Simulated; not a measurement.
A (0001) superlattice of 13 layers of CdS and 7 of CdSe (both in the wurtzite type), in-plane lattice that of CdSe; the cell holds Cd20S13Se7. The layers are 42.7 Å (CdS) and 25.0 Å (CdSe) thick, and the averaged potential energy of an electron has a slope of +0.8 MV/cm × e in CdS.

The numbers are results of PBE (plane waves to 420 eV, PAW), not measurements. No spin–orbit coupling. Its k-point mesh 6×6×1, Fermi–Dirac width 0.01 eV.

Question: What slope does periodicity ask of CdSe, and what drop builds up across CdS?

Answer: The potential must return over a period, so the slope in CdSe is −(+0.8) × 42.7 / 25.0 = -1.4 MV/cm × e if the steps at the two interfaces cancel; the supercell shows -1.4. The drop across CdS is 0.35 eV.
